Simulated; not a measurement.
The parent structure is As in the A7 type structure (space group R-3m, No. 166; a = 3.7840 Å, c = 10.1065 Å (hexagonal axes); layered).

Method: PBE-D3(BJ), no SOC, earlier PAW set.

Base values:

Volume per atom: 20.89 Å³

It is then changed as follows: the layers are restacked (two layers a cell, second shifted by a/√3 one way, start P-3m1; a/√3 is a third of the long diagonal of a hexagonal layer's cell, and shifts in brackets are in units of the in-plane vectors) and relaxed.

Starting cell:

```xyz
4
Lattice="-1.8920 -3.2771 0.0000 -1.8920 3.2771 0.0000 0.0000 0.0000 -6.7377" Properties=species:S:1:pos:R:3 pbc="T T T"
As    -1.8920    -1.0924     0.0000
As    -1.8920     3.2771    -5.4512
As    -1.8920     3.2771    -3.3688
As    -1.8920     1.0924    -2.0823
```

Task: What happens to the energy relative to the base?

Result: The energy grows by 0.08 eV/atom (to 0.01 eV only: unlike meshes or grids).

Task: What does the calculation give for the volume per atom after the change?

Result: The volume per atom rises by 3.49 Å³, from 20.89 Å³ to 24.38 Å³.

Stability against distortions was not tested.
